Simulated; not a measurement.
Here is the system:

```
AlN
1.0
    0.05046     2.18430     2.18430
    2.18430     0.05046     2.18430
    2.18430     2.18430     0.05046
Al N
1 1
Direct
  0.00175   0.00175   0.00175
  0.24825   0.24825   0.24825
```

Method: r2SCAN with spin-orbit coupling, rigid bands (plane waves, PAW). Condition of this run: biaxial stress in (111) of 13.5 GPa (compression positive) (the target of the relaxation). Geometry: cell and atoms relaxed with PBEsol, then loaded as said.

Task: What conductivity effective mass do dilute holes have at 300 K?

Result: 1.28 mₑ.

Task: What conductivity effective mass do dilute electrons have at 300 K?

Result: 0.38 mₑ.

Task: And the band gap?

Result: 3.82 eV at this level; semilocal functionals usually fall short of the measured gap.

Rigid bands, one relaxation time for all states, no polarons. The masses come from the conductivity averaged over directions; under this load the holes are much heavier along [111] than in the (111) plane. Geometry: cell and atoms relaxed with PBEsol.

AlN under load (space group R3m) is not the form stable at room temperature and pressure; it is a metastable, high-pressure, high- or low-temperature or hypothetical form.
